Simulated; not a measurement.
**Response to strain in CsPbCl3**

The reference is CsPbCl$_{3}$ in the cubic perovskite structure (space group Pm-3m, No. 221).

```
CELL_PARAMETERS angstrom
      5.73560     0.00000     0.00000
      0.00000     5.73560     0.00000
      0.00000     0.00000     5.73560
ATOMIC_POSITIONS crystal
  Cs 0.00000 0.00000 0.00000
  Pb 0.50000 0.50000 0.50000
  Cl 0.00000 0.50000 0.50000
  Cl 0.50000 0.50000 0.00000
  Cl 0.50000 0.00000 0.50000
```

Cartesian axes are those of the cell as printed.

Strains are applied to the cell and any free atomic positions relax; under biaxial strain the out-of-plane vector relaxes too.

Computed with an electronic-structure code, PBE, PAW, cutoff 420 eV, without spin-orbit coupling.

Notes on the quantities. energy relative to the base: free energy F.

```csv
change,band gap,energy relative to the base,gap character
base,2.21 eV,0 meV/atom,direct at R
"biaxial strain −0.98 %, plane normal [001], relaxed out of plane",2.09 eV,+1.3 meV/atom,direct at A
"biaxial strain +4.30 %, plane normal [110], relaxed out of plane",2.19 eV,+13 meV/atom,direct at T
"biaxial strain −1.09 %, plane normal [111], relaxed out of plane",2.15 eV,+0.7 meV/atom,direct at T
isotropic strain +0.93 %,2.30 eV,+1.9 meV/atom,direct at R
uniaxial strain ε_yy = −0.94 %,2.15 eV,+0.5 meV/atom,direct at A
tensor shear ε_xz = −1.32 %,2.16 eV,+0.4 meV/atom,direct at T
tensor shear ε_xz = +0.46 %,2.19 eV,+0.1 meV/atom,direct at T
```

Spin-orbit coupling, missing from the scalar runs, can matter with Pb. Stability against distortions was not tested. Many cubic perovskites are stable only at high temperature; tilts and polar distortions were not tested. This is not the structure that CsPbCl3 has at room temperature and ambient pressure. Labels are those of the standard path for the cell's own space group.
